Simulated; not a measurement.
InP: x(Al) = 0.5, 4 atoms, R3m

Start from InP in the zinc blende structure (space group F-43m, No. 216; a = 5.907 Å).

The other end (x = 1) is AlP in the zinc blende structure (space group F-43m, No. 216): 20.56 Å³/atom, gap 1.93 eV.

The change: a fraction x = 0.5 of the In sites is given to Al, ordered in a cell of 4 atoms (starting symmetry R3m) and fully relaxed.

Calculations: r2SCAN, no spin-orbit coupling. Settings: 10×10×10 k-points, 0.05 eV Fermi–Dirac smearing.

```csv
quantity,base,changed,shift
volume per atom,25.76 Å³,23.03 Å³,-2.736 Å³
density,4.70 g/cm³,3.67 g/cm³,-1.03 g/cm³
shortest interatomic distance,2.558 Å,2.356 Å,-0.2014 Å
band gap,1.03 eV,1.68 eV,+0.657 eV
"gap character (in this cell's own zone, which can be folded)",direct at Γ,"indirect, Γ → F",–
"valence-band top at Γ (three highest levels, from the VBM)","0.00, 0.00, 0.00 eV","0.00, 0.00, -0.30 eV",–
mixing energy,–,+29 meV/atom,–
deviation of the volume from the linear (Vegard-type) interpolation,–,-0.6 %,–
"bowing parameter b of this ordering, from Eg = [1−x] Eg[0] + x Eg[1] − b x [1−x]",–,-0.8 eV,–
mean first-shell distances,–,"In–P 2.521 Å (end compound 2.558 Å), Al–P 2.411 Å (end compound 2.372 Å)",–
```

Cost of the whole job for the changed cell (relaxation, final SCF and bands): about 3 core-minutes (a rough figure).

Each cell is one ordered arrangement of few atoms, which overstates ordering effects compared with a random alloy. Stability against distortions was not tested. k-point labels follow each cell's own Brillouin zone.
